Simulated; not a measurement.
## AlAs: As vacancy, symmetric start

Take a 16-atom supercell of AlAs in the zinc blende structure (space group F-43m, No. 216; a = 5.678 Å) at its relaxed geometry as the base.

One thing is altered: a neutral As vacancy, symmetric start, atoms relaxed at fixed cell.

Level of theory: r2SCAN (PAW, no spin-orbit coupling). Γ-centred 4×4×4 mesh, Fermi–Dirac width 0.01 eV.

```csv
quantity,base,changed,shift
pressure,0.0 GPa,-1.8 GPa,-1.75 GPa
largest displacement of a host atom from its site in the perfect cell,–,0.08 Å,–
mean distance from the defect site to its nearest host atoms,2.46 Å,2.38 Å,-0.08 Å
```

Final structure:

```yaml
crystal:
  lattice:
    - [0.00000, 5.67797, 5.67797]
    - [5.67797, 0.00000, 5.67797]
    - [5.67797, 5.67797, 0.00000]
  atoms:
    - { symbol: As, position: [0.37506, 0.37506, 0.87494] }
    - { symbol: As, position: [0.37506, 0.87494, 0.37506] }
    - { symbol: As, position: [0.37506, 0.87494, 0.87494] }
    - { symbol: As, position: [0.87494, 0.37506, 0.37506] }
    - { symbol: As, position: [0.87494, 0.37506, 0.87494] }
    - { symbol: As, position: [0.87494, 0.87494, 0.37506] }
    - { symbol: As, position: [0.87500, 0.87500, 0.87500] }
    - { symbol: Al, position: [0.00010, 0.00010, 0.00010] }
    - { symbol: Al, position: [0.00010, 0.00010, 0.49971] }
    - { symbol: Al, position: [0.00010, 0.49971, 0.00010] }
    - { symbol: Al, position: [0.01212, 0.49596, 0.49596] }
    - { symbol: Al, position: [0.49971, 0.00010, 0.00010] }
    - { symbol: Al, position: [0.49596, 0.01212, 0.49596] }
    - { symbol: Al, position: [0.49596, 0.49596, 0.01212] }
    - { symbol: Al, position: [0.49596, 0.49596, 0.49596] }
```

Cost of the whole job for the changed cell (relaxation, final SCF and bands): very roughly 6 core-minutes.

The magnetic state is the one reached from the starting moments; the real material's order can differ, and small cells can't hold many antiferromagnetic ones. The cell is small, so the values are those of an ordered compound at a high defect concentration; dilute-limit values will differ. The mesh was chosen for an insulator and is coarse for the gapless case. The defect started on the symmetric site and kept its symmetry, so it may sit on a saddle. Seeded moments were not kept for As vacancy. The defect cell is spin-polarised and ends with 0.2 μB, a fractional moment that hangs on the mesh and smearing.
